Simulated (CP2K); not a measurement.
## Short convergence ladders for Sn (diamond structure with one atom displaced, R-3m, 2 atoms in the cell)

```yaml
crystal:
  lattice:
    - [4.60218, 0.00000, 0.00000]
    - [2.30109, 3.98561, 0.00000]
    - [2.30109, 1.32854, 3.75767]
  atoms:
    - { symbol: Sn, position: [0.00443, 0.00443, 0.00443] }
    - { symbol: Sn, position: [0.25000, 0.25000, 0.25000] }
```

Base method: PBE, GPW, DZVP-MOLOPT-SR-GTH basis, GTH-PBE potentials (GTH_POTENTIALS) run with CP2K 2026.2.

Base settings: CUTOFF = 400 Ry; REL_CUTOFF = 40 Ry; SMEAR/METHOD = FERMI_DIRAC; ELECTRONIC_TEMPERATURE = 232.09 K; KPOINTS/SCHEME = MONKHORST-PACK 3 3 3; XC_FUNCTIONAL = PBE; Sn/BASIS_SET = DZVP-MOLOPT-SR-GTH-q4; Sn/POTENTIAL = GTH-PBE-q4; METHOD = GPW; EPS_DEFAULT = 1e-11.

Core times come from one kind of shared machine, to one figure; runs under 30 s give none.

**The setting basis**

Level of the last step: DFT PBE, GPW, TZV2P-MOLOPT-PBE-GTH basis, GTH-PBE potentials (POTENTIAL_UZH). The q4 rows use potentials with 4 valence electrons (GTH_POTENTIALS), the q14 rows ones with 14, which add the 4d shell.

Moved along: Sn/BASIS_SET, CUTOFF, ADDED_MOS, Sn/POTENTIAL.

The second cell is the first with its lattice scaled by 0.98.

The mesh stays at the base's, so the ladder's end is converged at best in this setting alone.

The sets are ordered by size and need not be nested.

Only quantities that move along the ladder and can be compared are tabulated.

| basis (functions) | energy of the compressed cell less the first (meV/atom) | pressure (GPa) | largest difference of a force vector from the last step's (eV/Å) | core time / last (rough) |
|---|---|---|---|---|
| SZV-MOLOPT-SR-GTH-q4 (8) | 79.24 | 4.45 | 0.283 | – |
| DZVP-MOLOPT-SR-GTH-q4 (26) | 84.69 | 5.11 | 0.036 | 0.6 |
| TZVP-MOLOPT-SR-GTH-q4 (34) | 83.54 | 5.03 | 0.032 | 0.5 |
| TZV2P-MOLOPT-SR-GTH-q4 (44) | 83.11 | 5.00 | 0.030 | 0.6 |
| DZVP-MOLOPT-PBE-GTH-q14 (50) | 75.54 | 4.30 | 0.006 | 0.8 |
| TZVP-MOLOPT-PBE-GTH-q14 (68) | 72.83 | 4.10 | 0.000 | 0.9 |
| TZV2P-MOLOPT-PBE-GTH-q14 (82) | 72.66 | 4.09 | 0.000 | 1 |

Coarsest basis (functions) that holds the energy of the compressed cell less the first within 1 meV/atom of the last step, with all finer ones: TZVP-MOLOPT-PBE-GTH-q14 (68); the step before is off by 2.9 meV/atom.

Coarsest basis (functions) that holds the forces within 0.02 eV/Å of the last step, with all finer ones: DZVP-MOLOPT-PBE-GTH-q14 (50); the step before is off by 0.030 eV/Å.

Coarsest basis (functions) that holds the pressure within 0.5 GPa of the last step, with all finer ones: DZVP-MOLOPT-PBE-GTH-q14 (50); the step before is off by 0.90 GPa.

Two neighbours can agree and both differ from the last step: TZVP-MOLOPT-SR-GTH-q4 (34) and TZV2P-MOLOPT-SR-GTH-q4 (44) differ by 0.43 meV/atom in the energy of the compressed cell less the first, yet lie over 10 meV/atom from the last step. That gap mixes the change of potential with that of basis, so it doesn't measure the basis error of the q4 sets.

**The setting rel cutoff**

The mesh stays at the base's, so the ladder's end is converged at best in this setting alone.

Only quantities that move along the ladder and can be compared are tabulated.

```tsv
REL_CUTOFF	free energy less the last step's (meV/atom)
10 Ry	2.79
20 Ry	-0.45
30 Ry	0.01
100 Ry	0.00
```

Coarsest REL_CUTOFF that holds the free energy within 2 meV/atom of the last step, with all finer ones: 20 Ry; the step before is off by 2.8 meV/atom.

On the base run: the starting cell has typed, rounded lattice constants, without a prior relaxation at this level. Its lattice was rescaled by up to half a per cent. One atom was moved a little off its site on purpose. Values carry the incompleteness of an atom-centred basis. In the base run, with a pressure of about 5 GPa the cell is away from its equilibrium volume at this level. Without a gap this mesh is coarse (it stands for a supercell whose shortest vector is 14 Å).

Left out of this page: 3 runs of the series outside the window shown, repeating another row's setting, or not comparable.
